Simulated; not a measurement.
Subject: the energy change from cell B to cell A (2 Ag added as a half-filled plane on one face, other atoms only relaxed, in a slab cell with four atoms a plane). Reaction: cell B + 2 Ag (fcc) → cell A. Negative: the products are lower in energy.

Cell A: a slab of Ag (fcc, Fm-3m) cut along (110), 30 atoms, rectangular cell of 8.30 × 5.87 Å (48.7 Å²), symmetry Pmm2 within 0.02 Å, 10.0 Å thick under 16 Å of vacuum, in-plane vectors held at the crystal's; planes from bottom to top: Ag4 × 7 | Ag2; 2 Ag missing from the crystal's sites; spin state with PBE: run without spin, k-point mesh 5×6×1.
```xyz
30
Lattice="8.2970 0.0000 0.0000 0.0000 5.8668 0.0000 0.0000 0.0000 26.2670" Properties=species:S:1:pos:R:3 pbc="T T T"
Ag     2.0735     1.4667     8.0989
Ag     6.2234     1.4667     8.0989
Ag     2.0735     4.4001     8.0989
Ag     6.2234     4.4001     8.0989
Ag     0.0000     0.0000     9.4472
Ag     4.1485     0.0000     9.4349
Ag     0.0000     2.9334     9.4472
Ag     4.1485     2.9334     9.4349
Ag     2.0683     1.4667    10.9605
Ag     6.2287     1.4667    10.9605
Ag     2.0683     4.4001    10.9605
Ag     6.2287     4.4001    10.9605
Ag     0.0000     0.0000    12.4074
Ag     4.1485     0.0000    12.3897
Ag     0.0000     2.9334    12.4074
Ag     4.1485     2.9334    12.3897
Ag     2.0990     1.4667    13.8663
Ag     6.1980     1.4667    13.8663
Ag     2.0990     4.4001    13.8663
Ag     6.1980     4.4001    13.8663
Ag     0.0000     0.0000    15.2801
Ag     4.1485     0.0000    15.3866
Ag     0.0000     2.9334    15.2801
Ag     4.1485     2.9334    15.3866
Ag     2.1046     1.4667    16.7833
Ag     6.1923     1.4667    16.7833
Ag     2.1046     4.4001    16.7833
Ag     6.1923     4.4001    16.7833
Ag     0.0000     0.0000    18.1048
Ag     0.0000     2.9334    18.1048
```

Cell B: a slab of Ag (fcc, Fm-3m) cut along (110), 28 atoms, rectangular cell of 8.30 × 5.87 Å (48.7 Å²), symmetry Pmmm within 0.02 Å, 8.6 Å thick under 16 Å of vacuum, in-plane vectors held at the crystal's; planes from bottom to top: Ag4 × 7; all atoms within 0.5 Å of the crystal's sites, so no reconstruction; spin state with PBE: run without spin, k-point mesh 5×6×1.
```yaml
crystal:
  lattice:
    - [8.29697, 0.00000, 0.00000]
    - [0.00000, 5.86684, 0.00000]
    - [0.00000, 0.00000, 24.80026]
  atoms:
    - { symbol: Ag, position: [0.00000, 0.00000, 0.32581] }
    - { symbol: Ag, position: [0.50000, 0.00000, 0.32581] }
    - { symbol: Ag, position: [0.00000, 0.50000, 0.32581] }
    - { symbol: Ag, position: [0.50000, 0.50000, 0.32581] }
    - { symbol: Ag, position: [0.25000, 0.25000, 0.38033] }
    - { symbol: Ag, position: [0.75000, 0.25000, 0.38033] }
    - { symbol: Ag, position: [0.25000, 0.75000, 0.38033] }
    - { symbol: Ag, position: [0.75000, 0.75000, 0.38033] }
    - { symbol: Ag, position: [0.00000, 0.00000, 0.44151] }
    - { symbol: Ag, position: [0.50000, 0.00000, 0.44151] }
    - { symbol: Ag, position: [0.00000, 0.50000, 0.44151] }
    - { symbol: Ag, position: [0.50000, 0.50000, 0.44151] }
    - { symbol: Ag, position: [0.25000, 0.25000, 0.50000] }
    - { symbol: Ag, position: [0.75000, 0.25000, 0.50000] }
    - { symbol: Ag, position: [0.25000, 0.75000, 0.50000] }
    - { symbol: Ag, position: [0.75000, 0.75000, 0.50000] }
    - { symbol: Ag, position: [0.00000, 0.00000, 0.55849] }
    - { symbol: Ag, position: [0.50000, 0.00000, 0.55849] }
    - { symbol: Ag, position: [0.00000, 0.50000, 0.55849] }
    - { symbol: Ag, position: [0.50000, 0.50000, 0.55849] }
    - { symbol: Ag, position: [0.25000, 0.25000, 0.61967] }
    - { symbol: Ag, position: [0.75000, 0.25000, 0.61967] }
    - { symbol: Ag, position: [0.25000, 0.75000, 0.61967] }
    - { symbol: Ag, position: [0.75000, 0.75000, 0.61967] }
    - { symbol: Ag, position: [0.00000, 0.00000, 0.67419] }
    - { symbol: Ag, position: [0.50000, 0.00000, 0.67419] }
    - { symbol: Ag, position: [0.00000, 0.50000, 0.67419] }
    - { symbol: Ag, position: [0.50000, 0.50000, 0.67419] }
```

Reference: Ag (fcc, Fm-3m), 4 atoms in the cell, the relaxed perfect crystal repeated, atoms not moved again, k-point mesh 5×6×24 on the run's own vectors.

Computed with an electronic-structure code (plane waves, PAW), its PAW set soft_1, cutoff 420 eV, 500 eV for r2SCAN. The structures are at rest with PBE, within the held lattices; other levels are single points on them. Neutral cells; Fermi-Dirac smearing of at most 0.10 eV in the solids, energies taken to zero width. The lattices are those relaxed with PBE, so at other levels the solids can be strained, which adds to the spread. Larger cells are relaxed from a start prepared with the learned potential CHGNet, on a coarser mesh till forces fall under 0.03 eV/Å, which some starts already meet. A dispersion term (D3(BJ), or D4 for r2SCAN) was computed beside these levels and is taken off wherever the name lacks it. Space groups of crystals are read within 0.01 Å. Nuclei at rest; no vibrational terms. The structures are the rest points that the relaxations reached, not proven lowest. Values are for these cell sizes. Cell A has symmetry Pmm2 within 0.02 Å and got no random move, so less symmetric positions, which may lie lower, weren't tried.

Levels: PBE, PBE+D3(BJ), RPBE, r2SCAN, r2SCAN+D4.

Problem. Do the levels agree on the sign?

Solution. All the values are positive, but not all are clear of zero. Too close to call: PBE (0.05), r2SCAN (0.05); uphill: PBE+D3(BJ) (0.12), RPBE (0.06), r2SCAN+D4 (0.08) (values in eV; within 0.05 eV of zero counts as too close to call). The levels shown span 0.07 eV, from PBE (0.05) to PBE+D3(BJ) (0.12).

The program is a first-principles code.
